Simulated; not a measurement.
Band offsets of MgSe less GaAs at a (110) junction, both in the zinc blende type (MgSe held in this type, which need not be the stable form) on the lattice of GaAs, plain interfaces, from a 7/7 superlattice relaxed at PBE. Every level ran on that geometry; hybrids on coarser meshes.

Values marked by level come from PBE (plane waves to 420 eV, PAW); r2SCAN (plane waves to 500 eV, PAW); HSE06 (plane waves to 420 eV, PAW); HSE06 with spin-orbit coupling (plane waves to 420 eV, PAW). Geometries and values that name no level are of the first. Values not marked SOC have no spin–orbit coupling; PBE gaps are too small against experiment. Its k-point mesh 8×6×1, Fermi–Dirac width 0.01 eV. HSE06 ran on meshes of its own (5×4×5, 4×3×1, 4×3×4); its edges and gaps are taken over the mesh and over extra points off it, mostly where PBE has its edges.

```csv
level,valence offset (eV),conduction offset (eV),alignment
PBE,-1.37,–,–
r2SCAN,-1.50,+0.97,type I
HSE06+SOC,___,___,___
```

Task: Fill in the missing entries.

Result: 
- HSE06+SOC, valence offset (eV): -1.67
- HSE06+SOC, conduction offset (eV): +0.73
- HSE06+SOC, alignment: type I

Against the last row, PBE's valence offset differs by +0.30 eV (PBE less that row).
